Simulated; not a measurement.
The reference is Na2S in the anti-fluorite structure (space group Fm-3m, No. 225).

```
CELL_PARAMETERS angstrom
      0.00000     3.25070     3.25070
      3.25070     0.00000     3.25070
      3.25070     3.25070     0.00000
ATOMIC_POSITIONS crystal
  Na 0.25000 0.25000 0.25000
  Na 0.75000 0.75000 0.75000
  S  0.00000 0.00000 0.00000
```

Cartesian axes are those of the cell as printed.

The values are results of PBEsol, no spin-orbit coupling, not measurements.

One thing is altered: every lattice vector is shortened by 0.50 %, atoms relaxed at fixed cell.

Predict the stress tensor and what it implies for the stiffness.

Stress of the strained cell less that of the base (GPa, compression positive):
```
   0.46    0.00    0.00
   0.00    0.46    0.00
   0.00    0.00    0.46
```

Then B = −ΔP/(ΔV/V₀) with ΔV/V₀ = -0.0149 gives secant stiffness values (nonlinear terms included at this strain): B ≈ 31 GPa.

No phonon test of stability was made.
